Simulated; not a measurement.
The reference is Cr in the bcc (W type) structure (space group Im-3m, No. 229; a = 2.829 Å; non-magnetic). Axes: x, y, z lie along the cube axes.

Method: r2SCAN (PAW; 500 eV plane waves; spin-orbit coupling left out).

Before the change:

- Shortest interatomic distance = 2.450 Å
- Band gap = zero

Now apply this change: a free-standing slab of 2 layers (2 atoms, 1 a layer) is cut normal to [110], with 15 Å of vacuum and the in-plane cell held at bulk.

**Question.** What does the calculation give for the excess energy per area of both faces after the change?

**Answer.** The excess energy per area of both faces (slab less bulk energy over the cell's area: twice a surface energy) amounts to 6.92 J/m² (uncertain by up to 0.06 J/m²).

**Question.** How does this affect the shortest interatomic distance?

**Answer.** The shortest interatomic distance shrinks by 0.1738 Å to 2.277 Å.

**Question.** What happens to the band gap?

**Answer.** The band gap is still zero.

Slab and bulk use different k-meshes, which limits the precision of the excess energy. No phonon test of stability was made. Seeded moments were not kept for the base. The final runs are not spin-polarised, and no moments were tried on the slab. So thin a Cr film is likely to be magnetic, which would lower its energy and could change its interatomic distances, so the values here hold for the non-magnetic slab only. Real Cr is antiferromagnetic at low temperature and ambient pressure, an order that this cell doesn't hold.
